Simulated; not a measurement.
**Step by step: energy of configuration A over configuration B**

Consider the energy of configuration A over configuration B. The value is E(A) − E(B).

A: a supercell of 64 sites of Si (diamond, Fd-3m) with C off the lattice sites (3 Si at 1.76–1.83 Å); spin state with PBE: run without spin.

B: a supercell of 64 sites of Si (diamond, Fd-3m) with C on a Si site (2 Si at 1.88–1.98 Å); Si off the lattice sites (1 C at 1.88 Å and 3 Si at 2.52 Å); the closest two of these centres are 1.9 Å apart; spin state with PBE: run without spin.

The program with PAW potentials; structures come from PBE relaxations, nuclei static, no net charge. The program runs with its default PAW set. Other levels take these structures. The lattices are those relaxed with PBE, so at other levels the solids can be strained, which adds to the spread. Larger cells are relaxed from a start prepared with the learned potential CHGNet till forces fall under 0.03 eV/Å, which some starts already meet. A dispersion term (D3(BJ), or D4 for r2SCAN) was computed beside these levels and is taken off wherever the name lacks it. Cell A has symmetry Cmm2 within 0.02 Å and got no random move, so less symmetric positions, which may lie lower, weren't tried. Cell B has symmetry R3m within 0.02 Å and got no random move, so less symmetric positions, which may lie lower, weren't tried.

Total energies of the cells in eV, at zero smearing width. They compare only within one column; the weights balance every element.

```json
[
 {"cell": "A: Si:C_i", "atoms": "65", "weight": "+1", "r2SCAN": "-41148.09536", "RPBE": "-41138.19657"},
 {"cell": "B: Si:C_Si + Si_i", "atoms": "65", "weight": "−1", "r2SCAN": "-41145.66746", "RPBE": "-41136.36868"}
]
```

r2SCAN: (-41148.09536) − (-41145.66746) = -2.428 eV.

RPBE: (-41138.19657) − (-41136.36868) = -1.828 eV.

What follows from the r2SCAN value: With equal degeneracies and no entropy terms, the ratio of A to B in equilibrium is exp(−ΔE/k_BT) with ΔE = -2.428 eV: 6.1×10^40 at 300 K and 1.7×10^12 at 1000 K.
